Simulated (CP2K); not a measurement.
Input and output of a self-consistent single point for HfO2 (P2_1/c, 12 atoms in the cell) (CP2K).

Computed with CP2K with PBEsol, GPW, DZVP-MOLOPT-SR-GTH basis, GTH-PBE potentials (GTH_POTENTIALS).

```xyz
12
Lattice="5.0942 0.0000 0.0000 0.0000 5.1506 0.0000 -0.8762 0.0000 5.2030" Properties=species:S:1:pos:R:3 pbc="T T T"
Hf     0.7865     2.3593     3.6832
Hf     3.4316     2.7913     1.5197
Hf     2.9935     4.9346     4.1212
Hf     1.2245     0.2160     1.0817
O      1.4248     3.8245     5.0915
O      2.7932     1.3261     0.1114
O      2.3551     1.2492     2.7129
O      1.8629     3.9015     2.4900
O      0.0449     1.7036     1.8015
O      4.1731     3.4470     3.4014
O      4.6112     4.2789     0.8000
O     -0.3932     0.8717     4.4030
```

Reference input (self-consistent single point, DFT PBEsol, GPW, DZVP-MOLOPT-SR-GTH basis, GTH-PBE potentials (GTH_POTENTIALS)): CUTOFF = 500 Ry; REL_CUTOFF = 50 Ry; SMEAR/METHOD = GAUSSIAN; SIGMA = 0.05 eV; KPOINTS/SCHEME = MONKHORST-PACK 3 3 3; XC_FUNCTIONAL = PBE:PBESOL; Hf/BASIS_SET = DZVP-MOLOPT-SR-GTH-q12; Hf/POTENTIAL = GTH-PBE-q12; O/BASIS_SET = DZVP-MOLOPT-SR-GTH-q6; O/POTENTIAL = GTH-PBE-q6; METHOD = GPW; EPS_DEFAULT = 1e-10. This run's input differs from it in these lines:

```diff
@@ -40,3 +40,4 @@
     &KPOINTS
-      SCHEME MONKHORST-PACK 3 3 3
+      SCHEME MONKHORST-PACK 4 4 4
+      GAMMA_CENTERED T
     &END KPOINTS
```

Log, with long lists cut:

```
 SCF WAVEFUNCTION OPTIMIZATION

  Step     Update method      Time    Convergence         Total energy    Change
     1 NoMix/Diag. 0.40E+00      -     1.81168047      -326.0773765038 -3.26E+02
     2 Broy./Diag. 0.40E+00      -     0.28797345      -316.3040647468  9.77E+00
     3 Broy./Diag. 0.40E+00      -     0.06441125      -326.4857318440 -1.02E+01
     4 Broy./Diag. 0.40E+00      -     0.03952262      -326.0936573919  3.92E-01
     5 Broy./Diag. 0.40E+00      -     0.00977021      -325.2933716788  8.00E-01
     6 Broy./Diag. 0.40E+00      -     0.00335743      -325.6195054966 -3.26E-01
     7 Broy./Diag. 0.40E+00      -     0.00078728      -325.5850395088  3.45E-02
     8 Broy./Diag. 0.40E+00      -     0.00034261      -325.5952442018 -1.02E-02
     9 Broy./Diag. 0.40E+00      -     0.00013341      -325.6001408331 -4.90E-03
    10 Broy./Diag. 0.40E+00      -     0.00002705      -325.5961265982  4.01E-03
    11 Broy./Diag. 0.40E+00      -     0.00000391      -325.5964346803 -3.08E-04
    12 Broy./Diag. 0.40E+00      -     0.00000368      -325.5964677583 -3.31E-05
    13 Broy./Diag. 0.40E+00      -     0.00000052      -325.5964698441 -2.09E-06
  *** SCF run converged in    13 steps ***

  Overlap energy of the core charge distribution:               0.00000005427023
  Self energy of the core charge distribution:               -622.36429959940847
  Core Hamiltonian energy:                                    156.57617090616665
  Hartree energy:                                             192.35124591282553
  Exchange-correlation energy:                                -52.15958711797985
  Smearing free energy correction:                              0.00000000000000
  Fermi energy:                                                 0.35748709631816

  Total energy:                                              -325.59646984412586
  Total energy (extrapolated to sigma->0):                   -325.59646984412586

                     Mulliken Population Analysis

   [... lines left out ...]

 STRESS| Analytical stress tensor [bar]
 STRESS|                        x                   y                   z
 STRESS|      x       -4.01683680864E+04   3.37108322067E-03  -1.75993611476E+02
 STRESS|      y        3.37108322067E-03  -3.83137542357E+04   6.04111970902E-03
 STRESS|      z       -1.75993611476E+02   6.04111970902E-03  -4.03363534872E+04
 STRESS| 1/3 Trace                                            -3.96061586031E+04
```

The run converged in 13 iterations. Against the reference run the free energy stays essentially unchanged (within 1 meV/atom), the pressure stays at -3.96 GPa, the largest force moves little (0.155 to 0.154 eV/Å) and the gap on the mesh goes from 4.145 to 3.988 eV.

The starting cell comes from a database of computed structures (which also holds hypothetical and non-ambient phases and stackings), without a prior relaxation at this level. Spin-orbit coupling is off. Values carry the incompleteness of an atom-centred basis. The potentials were made for another functional than the one used. With a pressure of about -4 GPa the cell is away from its equilibrium volume at this level.

Cost on one core of a shared machine: roughly 80 s.
